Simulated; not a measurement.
# CdSe: pressure series

Base system: CdSe in the zinc blende structure (space group F-43m, No. 216; a = 6.196 Å).

Cell and atoms are relaxed at each pressure.

Levels (PAW): PBE (420 eV, no spin-orbit coupling); r2SCAN (500 eV, no spin-orbit coupling).

The base cell above is that of PBE; each level relaxes its own structures.

| case | shift of the gap caused by the change, PBE | shift of the gap caused by the change, r2SCAN |
|---|---|---|
| pressure −2 GPa | -0.10 eV | … |
| pressure −1 GPa | -0.05 eV | … |
| pressure 0.9 GPa | +0.04 eV | … |
| pressure 2.1 GPa | +0.09 eV | +0.08 eV |
| pressure 4.5 GPa | +0.17 eV | +0.16 eV |
| pressure 9 GPa | +0.29 eV | +0.28 eV |
| pressure 15 GPa | +0.41 eV | … |
| pressure 22.5 GPa | +0.52 eV | +0.51 eV |
| pressure 30 GPa | +0.61 eV | +0.60 eV |

Task: Some entries are withheld; estimate them.

Result: 
- pressure −2 GPa, shift of the gap caused by the change, r2SCAN: -0.10 eV
- pressure −1 GPa, shift of the gap caused by the change, r2SCAN: -0.05 eV
- pressure 0.9 GPa, shift of the gap caused by the change, r2SCAN: +0.04 eV
- pressure 15 GPa, shift of the gap caused by the change, r2SCAN: +0.40 eV

The two levels differ by at most about 0.02 eV. They put the cases in the same order.

Load acts through the strain it causes; cell and atoms are relaxed under it. Stability against distortions was not tested. Tetrahedral semiconductors of this kind turn to denser phases somewhere between about 1 and 50 GPa; those were not computed, so compressed cells here can lie past the real transition.
